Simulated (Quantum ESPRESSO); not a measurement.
Quantum ESPRESSO 7.5 runs on several systems. Levels: (1) DFT, PBE, plane waves, SSSP 1.1.2 efficiency PBE; (2) DFT, PBE, plane waves, PseudoDojo 0.5 standard norm-conserving PBE (local tails restored to the Coulomb form). Common settings: task = scf, tprnfor = true, tstress = false, diagonalization = david (default), mixing_mode = plain (default), mixing_beta = 0.7 (default), mixing_ndim = 8 (default).

One run each, counts alone.

| no. | system | kind | level | k_points | ecutwfc | ecutrho | occupations | smearing | degauss | conv_thr | cell edges (Å) | k-points computed | bands | electrons | layout | SCF iterations |
|---|---|---|---|---|---|---|---|---|---|---|---|---|---|---|---|---|
| 1 | diamond-structure Si with 4 As on Si sites (Si12As4), unrelaxed at the host's lattice constant, 16 atoms | compound, bulk | (1) | 2×2×2 | 45 Ry | 360 Ry | smearing | gaussian | 0.005 Ry | 1.6e-08 Ry | 7.7×7.7×7.7 | 6 | 41 | 68 | 8 ranks | 13 |
| 2 | Al(100) slab of 13 layers, 1x1 (Al13), unrelaxed, 13 atoms | metal, slab or sheet | (2) | 9×9×1 | 40 Ry | 160 Ry | smearing | mv | 0.02 Ry | 1.3e-08 Ry | 2.9×2.9×40.3, vacuum 16 | 15 | 24 | 39 | 8 ranks | 26 |
| 3 | fcc Al with 3 Cu on Al sites, atoms displaced (Cu3Al5), unrelaxed at the host's lattice constant, 8 atoms | metal, bulk | (2) | 3×3×3 | 92 Ry | 368 Ry | smearing | mv | 0.02 Ry | 8e-09 Ry | 5.7×5.7×5.7 | 14 | 43 | 72 | 8 ranks | 13 |
| 4 | diamond-structure Si with 4 P on Si sites, atoms displaced (Si12P4), unrelaxed at the host's lattice constant, 16 atoms | compound, bulk | (2) | 3×3×3 | 44 Ry | 176 Ry | smearing | gaussian | 0.005 Ry | 1.6e-08 Ry | 7.7×7.7×7.7 | 14 | 41 | 68 | 8 ranks | 12 |
| 5 | Cu(111) slab of 7 layers, 1x1, atoms displaced (Cu7), unrelaxed, 7 atoms | metal, slab or sheet | (1) | 6×6×1 | 45 Ry | 360 Ry | smearing | mv | 0.02 Ry | 7e-09 Ry | 2.6×2.6×21.5, vacuum 9 | 20 | 80 | 133 | 8 ranks | 41 |
| 6 | fcc Cu with 4 Al on Cu sites (Al4Cu4), unrelaxed at the host's lattice constant, 8 atoms | metal, bulk | (2) | 5×5×5 | 92 Ry | 368 Ry | smearing | mv | 0.02 Ry | 8e-09 Ry | 5.1×5.1×5.1 | 10 | 53 | 88 | 8 ranks | 11 |
| 7 | fluorite CaF2, atoms displaced (Ca2F4), 6 atoms | compound, bulk | (2) | 3×5×5 | 84 Ry | 336 Ry | fixed | not set | not set | 6e-09 Ry | 7.7×3.9×3.9 | 92 | 24 | 48 | 8 ranks | 11 |
| 8 | Au(111) slab of 5 layers, 1x1, atoms displaced (Au5), unrelaxed, 5 atoms | metal, slab or sheet | (2) | 5×5×1 | 76 Ry | 304 Ry | smearing | mv | 0.02 Ry | 5e-09 Ry | 2.9×2.9×18.4, vacuum 9 | 13 | 58 | 95 | 8 ranks | 16 |

Changes, each made alone in every run:
A. diagonalization: david (default) → rmm-paro

Q: Where does each change help in SCF iterations, and where does it hurt (bar: 25 % and three or more)?

A: 
- A helps for no system and costs for 2, 3, 6; within the bar: 1, 4, 5, 7, 8. Ratios by kind (compound, bulk: 0.92 to 1.2; metal, slab or sheet: 1.1 to 1.5).

```csv
no.,before,A (ratio)
1,13,12 (0.92)
2,26,38 (1.5)
3,13,20 (1.5)
4,12,13 (1.1)
5,41,49 (1.2)
6,11,23 (2.1)
7,11,13 (1.2)
8,16,17 (1.1)
```

Pairs with a ratio agree in their result (bars such as 1.0 meV/atom in energy, 10 meV/Å in forces (largest component)). An iteration's cost differs between solvers, so these counts don't give the time.
